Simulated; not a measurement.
Take HgSe in the zinc blende structure (space group F-43m, No. 216) as the base.

```
CELL_PARAMETERS angstrom
      0.00000     3.09174     3.09174
      3.09174     0.00000     3.09174
      3.09174     3.09174     0.00000
ATOMIC_POSITIONS crystal
  Se 0.25000 0.25000 0.25000
  Hg 0.00000 0.00000 0.00000
```

Cartesian axes are those of the cell as printed.

Computed with DFT with r2SCAN, PAW potentials and a 500 eV plane-wave cutoff, no spin-orbit coupling.

For the base:

```
Item        Value
--------  -------
Pressure  0.0 GPa
```

It is then changed as follows: strain tensor (xx, yy, zz, yz, xz, xy) = (+0.20, +0.06, +0.05, −0.98, −0.75, −2.05) %; the atoms relax in the strained cell.

### Question
What does the calculation give for the largest internal atomic displacement, pressure, energy relative to the base and valley order after the change?

### Answer
The largest internal atomic displacement is 0.036 Å; the pressure (mean of the normal stresses, compression positive) goes from zero to -0.2 GPa; the energy rises by 4.5 meV/atom; the valley order (the lowest conduction-band minima on the path, energy above the VBM, named in the base's zone) is Γ 0.03 eV; L along [111] 1.06 eV; L along [11-1] 1.33 eV; L along [1-1-1] 1.50 eV.

With Hg present, leaving out spin-orbit coupling can change the band edges. No phonon test of stability was made. All final runs are without spin polarisation. Gaps under 0.05 eV, about the width of the smearing, are given as zero.
